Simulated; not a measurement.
A computed series for Cd: response to strain

Take Cd in the hcp (Mg type) structure (space group P6_3/mmc, No. 194; a = 3.029 Å, c = 5.759 Å; relaxed with 0.1 eV smearing) as the base. Axes: x lies along a and z along c of the hexagonal cell.

Strains are applied to the cell and any free atomic positions relax; under biaxial strain the out-of-plane vector relaxes too.

Calculations: unnamed code, PBE, PAW, cutoff 420 eV, no SOC.

Notes on the quantities. in-plane stress: mean in-plane stress (compression positive).

| change | out-of-plane strain | shortest interatomic distance | in-plane stress |
|---|---|---|---|
| base | – | 3.029 Å | – |
| biaxial strain −3.00 %, plane normal [001], relaxed out of plane | +4.82 % | 2.939 Å | +3.1 GPa |
| biaxial strain −2.50 %, plane normal [001], relaxed out of plane | +3.83 % | 2.954 Å | +2.5 GPa |
| biaxial strain −2.00 %, plane normal [001], relaxed out of plane | +2.97 % | 2.969 Å | +1.9 GPa |
| biaxial strain −1.00 %, plane normal [001], relaxed out of plane | +1.49 % | 2.999 Å | +0.9 GPa |
| biaxial strain −0.50 %, plane normal [001], relaxed out of plane | ? | ? | ? |
| biaxial strain +1.50 %, plane normal [001], relaxed out of plane | -2.46 % | 3.075 Å | -0.8 GPa |
| biaxial strain +2.00 %, plane normal [001], relaxed out of plane | -3.42 % | 3.090 Å | -0.9 GPa |
| biaxial strain +2.50 %, plane normal [001], relaxed out of plane | -4.38 % | 3.105 Å | -0.9 GPa |
| biaxial strain +3.00 %, plane normal [001], relaxed out of plane | -5.20 % | 3.120 Å | -1.0 GPa |

Question: Complete the table.

Answer: 
- biaxial strain −0.50 %, plane normal [001], relaxed out of plane, out-of-plane strain: +0.77 %
- biaxial strain −0.50 %, plane normal [001], relaxed out of plane, shortest interatomic distance: 3.014 Å
- biaxial strain −0.50 %, plane normal [001], relaxed out of plane, in-plane stress: +0.4 GPa

No phonon test of stability was made.
